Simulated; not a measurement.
Take TaSi2 (space group P6_222, No. 180; a = 4.7760 Å, c = 6.5628 Å) as the base. Axes: x lies along a and z along c of the hexagonal cell.

Structures relaxed with plane-wave PAW DFT at the r2SCAN level (unnamed code 500 eV), spin-orbit coupling left out.

Base:

Simulated powder pattern, Mo Kα, λ = 0.71073 Å (kinematic, ideal powder, no thermal factors, no anomalous dispersion; the 10 strongest lines at most, above 2 %, up to 2θ = 40°):

```tsv
2θ (°)	I/Imax (%)	hkl
11.66	100	(101)
15.89	48	(102)
18.22	81	(111)
18.70	28	(003)
19.79	31	(200)
21.21	54	(112)
27.03	23	(211)
27.36	26	(203)
30.47	19	(114)
30.54	19	(301)
```

One thing is altered: tensile biaxial strain of 2.28 % in the plane normal to [001], as in epitaxy on a mismatched substrate; the out-of-plane cell vector and the atoms relax.

After the change:

Simulated powder pattern, Mo Kα, λ = 0.71073 Å (kinematic, ideal powder, no thermal factors, no anomalous dispersion; the 10 strongest lines at most, above 2 %, up to 2θ = 40°):

| 2θ (°) | I/Imax (%) | hkl |
|---|---|---|
| 11.50 | 100 | (101) |
| 15.84 | 47 | (102) |
| 17.88 | 82 | (111) |
| 18.86 | 27 | (003) |
| 19.34 | 32 | (200) |
| 20.96 | 54 | (112) |
| 26.46 | 24 | (211) |
| 27.14 | 25 | (203) |
| 28.67 | 19 | (212) |
| 29.89 | 19 | (301) |

The indices refer to the base's conventional cell; one index is shown for lines that coincide.

Without a gap, meshes like the base's 11×11×7 leave anisotropic stresses uncertain by several tenths of a GPa, and small strain energies with them. Stability against distortions was not tested. All final runs are without spin polarisation. An odd electron count without spin: TaSi2.
